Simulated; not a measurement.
Antifluorite Li2Te was calculated with dielectric-dependent PBE hybrid (plane waves, PAW).

Numerical settings: plane-wave cutoff 460 eV, 8×8×8 k mesh, Fermi–Dirac smearing 0.01 eV, scalar-relativistic PAW data made under PBE.

Cell (measured lattice):

```
CELL_PARAMETERS angstrom
      0.00000     3.25840     3.25840
      3.25840     0.00000     3.25840
      3.25840     3.25840     0.00000
ATOMIC_POSITIONS crystal
  Li 0.25000 0.25000 0.25000
  Li 0.75000 0.75000 0.75000
  Te 0.00000 0.00000 0.00000
```

Give the computed band gap and smallest direct gap on the k points sampled.


- band gap: 3.57 eV (on the SCF k mesh)
- smallest direct gap on the k points sampled: 4.32 eV

Note: cell and atoms aren't relaxed at this level (pressure -0.4 GPa).

Spin–orbit coupling is not included; with these elements it can move the gap by several tenths of an eV or more.

Computed values are for the static lattice.
